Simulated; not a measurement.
## Lattice parameter c of NiTe₂ (P-3m1, No. 164, 3 atoms in the cell; start mp-2578) at several levels of theory

No measured value is used here.

```json
[
 {"level (code)": "LDA", "value (Å)": "5.096"},
 {"level (code)": "PBE-D3(BJ)", "value (Å)": "[?]"},
 {"level (code)": "r²SCAN+rVV10", "value (Å)": "5.278"}
]
```

Question: Complete the blanks.

Answer: 
- PBE-D3(BJ), value (Å): 5.108

The crystal itself was run without spin with LDA, PBE-D3(BJ), r²SCAN+rVV10; a magnetic state was not tried in these runs. LDA, PBE-D3(BJ), r²SCAN+rVV10: the relaxation could not lower the start's symmetry, so the cell can be a saddle point above a distorted one. Cutoffs differ between the levels. The program's density-functional and Hartree–Fock values are scalar-relativistic unless marked +SOC, with PAW data made under PBE.

A start named mp-… is a Materials Project structure, which need not be a measured phase.
